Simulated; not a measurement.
```xyz
24
Lattice="3.0078 0.0000 0.0000 0.0000 4.2536 0.0000 0.0000 0.0000 18.1298" Properties=species:S:1:pos:R:3 pbc="T T T"
Mg     0.0000     0.0000     0.0098
O      0.0000     2.1268     0.0315
Mg     1.5039     2.1268     1.5304
O      1.5039     0.0000     1.5275
Mg     0.0000     0.0000     3.0277
O      0.0000     2.1268     3.0291
Mg     1.5039     2.1268     4.5348
O      1.5039     0.0000     4.5341
Mg     0.0000     0.0000     6.0371
O      0.0000     2.1268     6.0376
Mg     1.5039     2.1268     7.5422
O      1.5039     0.0000     7.5417
Mg     0.0000     0.0000     9.0445
O      0.0000     2.1268     9.0452
Mg     1.5039     2.1268    10.5516
O      1.5039     0.0000    10.5502
Mg     0.0000     0.0000    12.0489
O      0.0000     2.1268    12.0518
Mg     1.5039     2.1268    13.5695
O      1.5039     0.0000    13.5478
Ga     0.0000     0.0000    15.1926
N      0.0000     2.1268    15.1521
Ga     1.5039     2.1268    16.5165
N      1.5039     0.0000    16.5570
```

Method: PBE (plane waves to 420 eV, PAW). Spin–orbit coupling is left out; PBE gaps are too small against experiment. Its k-point mesh 8×6×2, Fermi–Dirac width 0.01 eV.

This cell holds two materials in layers. Name them, and give its gap.

A (110) superlattice of 10 layers of MgO and 2 of GaN (both in the rock salt type), in-plane lattice that of MgO; the cell holds Mg10O10Ga2N2 (GaN held in this type, which need not be the stable form).
```
Property                                                                               Result
----------------------------------------------------------------------  ---------------------
strain of bulk GaN held on this lattice, in plane and along the normal  -0.34 %, then +0.15 %
PBE gap of the superlattice over the mesh and listed points off it                    2.10 eV
```
